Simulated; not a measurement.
# Polytypes of CdSe

Each stacking of close-packed layers was relaxed in full (another structure type may lie lower); h and c name layers with hexagonal and cubic neighbours, and n counts the layers along c. The k-point meshes leave errors of the order of half a meV per atom in these differences.

All values below come from PBE (plane waves to 420 eV, PAW). Scalar-relativistic, without spin–orbit coupling; PBE gaps are too small against experiment.

```csv
"polytype (h, c layers)",hexagonality (%),space group,a (Å),c/(n a),"E − E(3C), PBE (meV/atom)",PBE gap (eV),HSE06 gap (eV)
18R (hccchc),33,R3m,4.382,0.8164,+0.4,–,–
6H (hcchcc),33,P6_3mc,4.382,0.8164,+0.4,0.51,–
15R (hcchc),40,R3m,4.382,0.8164,+0.5,–,–
12R (hcch),50,R3m,4.382,0.8164,+0.6,0.52,–
7H (hcchhch),57,P3m1,4.382,0.8164,+0.6,–,–
9R (hch),67,R3m,4.382,0.8164,+0.7,0.53,–
8H (hchhhchh),75,P6_3mc,4.382,0.8163,+0.8,–,–
```
